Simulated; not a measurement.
SiO2, element substitutions

Take SiO2 in a hypothetical CdI2 type structure (space group P-3m1, No. 164; a = 2.670 Å, c = 4.509 Å) as the base.

Each row replaces one element on all its sites; cell and atoms are relaxed.

Levels (PAW): PBEsol-D3(BJ) (420 eV, no SOC); r2SCAN (500 eV, no spin-orbit coupling); PBEsol+SOC (420 eV, with spin-orbit coupling).

Band gaps by level, all at the geometries relaxed with PBEsol-D3(BJ):

| case | PBEsol-D3(BJ) | r2SCAN | PBEsol+SOC |
|---|---|---|---|
| base | 6.28 eV | 7.21 eV | 6.28 eV |
| Si → Mn | 0.63 eV | [?] | – |
| Si → Pb | 0.22 eV | [?] | 0.24 eV |
| O → Te | zero | zero | zero |

Task: What belongs in the blanks?

Result: 
- Si → Mn, r2SCAN: 1.81 eV
- Si → Pb, r2SCAN: 0.52 eV

Higher levels are single points at the geometry relaxed with the first level. Differences between runs with and without spin-orbit coupling are approximate. Pb and Te are heavy, yet spin-orbit coupling hardly changes the gap of PbO2 here, and SiTe2 has none with or without it. A substituted structure can be a hypothetical phase: it was relaxed in the symmetry of its start and not tested for stability. No Hubbard U is applied, and the spin state is the run's own (MnO2 ferromagnetic); correlation may make the real material an antiferromagnetic insulator. Where the two band edges lie in opposite spin channels, the gap is a spin-flip gap. Whether a small gap is open or closed can change with the level of theory.
